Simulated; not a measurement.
Related cells compared by their density of states at the Fermi level.

Cell A: W (bcc, Im-3m), 1 atom in the cell; spin state with r2SCAN: run without spin, k-point mesh 26×26×26 on the run's own vectors.
```
CELL_PARAMETERS angstrom
     -1.58438     1.58438     1.58438
      1.58438    -1.58438     1.58438
      1.58438     1.58438    -1.58438
ATOMIC_POSITIONS crystal
  W  0.00000 0.00000 0.00000
```

Cell B: W (Pm-3n), 8 atoms in the cell; this is a cell from a database of computed structures that this text hasn't matched to a measured one; spin state with r2SCAN: run without spin, k-point mesh 10×10×10 on the run's own vectors.
```yaml
crystal:
  lattice:
    - [5.05398, 0.00000, 0.00000]
    - [0.00000, 5.05398, 0.00000]
    - [0.00000, 0.00000, 5.05398]
  atoms:
    - { symbol: W, position: [0.25000, 0.00000, 0.50000] }
    - { symbol: W, position: [0.75000, 0.00000, 0.50000] }
    - { symbol: W, position: [0.50000, 0.75000, 0.00000] }
    - { symbol: W, position: [0.50000, 0.25000, 0.00000] }
    - { symbol: W, position: [0.00000, 0.50000, 0.75000] }
    - { symbol: W, position: [0.00000, 0.50000, 0.25000] }
    - { symbol: W, position: [0.00000, 0.00000, 0.00000] }
    - { symbol: W, position: [0.50000, 0.50000, 0.50000] }
```

All numbers come from an electronic-structure code, plane waves with PAW, the program's default PAW set, cutoff 500 eV. The structures are at rest with r2SCAN. Neutral cells; Fermi-Dirac smearing of at most 0.10 eV in the solids, energies taken to zero width. Cells are local rest points, mostly with their start's symmetry. Spin-orbit coupling is left out. A dispersion term ran beside these levels; it doesn't touch the electrons. Both spins, broadened by a Gaussian of 0.2 eV on the run's mesh.

Predict the density of states at the Fermi level (states/eV per atom) of each cell with r2SCAN.


```
cell  r2SCAN
----  ------
A       0.41
B       0.30
```

With r2SCAN the value of A exceeds that of B by 0.11 states/eV per atom.
